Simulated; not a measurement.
Results of r²SCAN-D4 (plane waves, PAW) for cubic perovskite RbZnF₃.

Run with plane-wave cutoff 560 eV, 8×8×8 k mesh, Fermi–Dirac smearing 0.01 eV, scalar-relativistic PAW data made under PBE.

Cell (relaxed at this level):

```cif
data_F3RbZn
_chemical_formula_sum 'Rb1 Zn1 F3'
_space_group_name_H-M_alt 'P 1'
_space_group_IT_number 1
_cell_length_a 4.09837
_cell_length_b 4.09837
_cell_length_c 4.09837
_cell_angle_alpha 90.000
_cell_angle_beta 90.000
_cell_angle_gamma 90.000
loop_
_space_group_symop_operation_xyz
  'x, y, z'
loop_
_atom_site_label
_atom_site_type_symbol
_atom_site_fract_x
_atom_site_fract_y
_atom_site_fract_z
_atom_site_occupancy
Rb1 Rb 0.00000 0.00000 0.00000 1
Zn1 Zn 0.50000 0.50000 0.50000 1
F1 F 0.50000 0.00000 0.50000 1
F2 F 0.00000 0.50000 0.50000 1
F3 F 0.50000 0.50000 0.00000 1
```

### Question
What does this level give for the band gap and smallest direct gap on the k points sampled?

### Answer

- band gap = 4.68 eV
- smallest direct gap on the k points sampled = 6.27 eV

Spin–orbit coupling is not included.

The computed numbers hold no vibrational or temperature effects.

The result took very roughly 90 core-seconds.
